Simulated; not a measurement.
Level of theory: PBE with D3(BJ) dispersion (plane waves to 420 eV, PAW).

Planar average of the electrostatic potential across the slab, in eV from the Fermi level, for H2O on the 1x1 (111) surface of fcc Pt, one in a 2x2 cell, started at the site 'bridge Pt-Pt (span 2.8 Å)':

```tsv
z (Å)	V (eV)
5.20	5.67
5.49	5.67
5.78	5.67
6.07	5.66
6.36	5.66
6.64	5.65
6.93	5.62
7.22	5.57
7.51	5.45
7.80	5.17
8.09	4.53
8.38	3.04
8.67	-0.72
8.96	-9.46
9.24	-18.82
9.53	-23.28
9.82	-20.45
10.11	-11.97
10.40	-2.98
10.69	0.22
10.98	-2.17
11.27	-10.57
11.56	-19.54
11.84	-23.58
12.13	-20.58
12.42	-12.15
12.71	-3.42
13.00	-0.70
13.29	-4.39
13.58	-13.54
13.87	-21.42
14.16	-23.45
14.44	-18.53
14.73	-9.25
15.02	-1.60
15.31	-0.24
15.60	-4.95
15.89	-14.42
16.18	-21.84
16.47	-22.90
16.76	-16.93
17.04	-7.16
17.33	0.35
17.62	3.11
17.91	3.98
18.20	3.64
18.49	1.66
18.78	-0.02
19.07	1.28
19.36	3.22
19.64	4.40
19.93	4.70
20.22	4.82
20.51	4.86
20.80	4.88
21.09	4.88
21.38	4.89
21.67	4.89
21.96	4.89
22.24	4.89
22.53	4.89
22.82	4.89
23.11	4.89
```

Model: 19-atom slab, 6.9 Å thick at the start under the adsorbate (thin: gaps and levels are the slab's own), 6x6x1 mesh, Fermi-Dirac 0.1 eV, dipole correction, 8 atoms held, the rest relaxed; no symmetry held; no spin, no spin-orbit, no U. At the end it is bonded to Pt. In D3-corrected PBE it is, or lies within 0.03 eV of, the lowest of the starts that converged.

**Question.** The surface cell has an area of 27.30 Å². What dipole along the normal does the step between the two vacuum levels imply?

**Answer.** the top vacuum level lies 0.78 eV below the bottom one; p = −ε₀ A ΔV (ε₀ = 0.005526 e/(V·Å)) gives 0.12 e·Å a cell.
